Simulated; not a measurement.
# A computed series for InAs: alloy series

Base system: InAs in the zinc blende structure (space group F-43m, No. 216).

```
CELL_PARAMETERS angstrom
      0.00000     3.04368     3.04368
      3.04368     0.00000     3.04368
      3.04368     3.04368     0.00000
ATOMIC_POSITIONS crystal
  As 0.75000 0.75000 0.75000
  In 0.00000 0.00000 0.00000
```

The other end (x = 1) is GaAs in the zinc blende structure (space group F-43m, No. 216): 22.66 Å³/atom, gap 0.42 eV.

Ga replaces a fraction x of In; each row is one arrangement (x, atoms in the cell, starting space group or random), fully relaxed.

Level of theory: PBEsol, spin-orbit coupling left out, earlier PAW set.

```json
[
 {"case": "base", "shortest interatomic distance": "2.636 Å", "density": "5.59 g/cm³"},
 {"case": "x(Ga) = 0.25, 8 atoms, R3m", "shortest interatomic distance": "2.452 Å", "density": "5.52 g/cm³"},
 {"case": "x(Ga) = 0.5, 4 atoms, P-4m2", "shortest interatomic distance": "2.478 Å", "density": "5.48 g/cm³"},
 {"case": "x(Ga) = 0.75, 8 atoms, Amm2", "shortest interatomic distance": "2.436 Å", "density": "5.39 g/cm³"}
]
```

These are small ordered cells, not random alloys; other orderings at the same x differ. No phonon test of stability was made. The final runs are not spin-polarised.
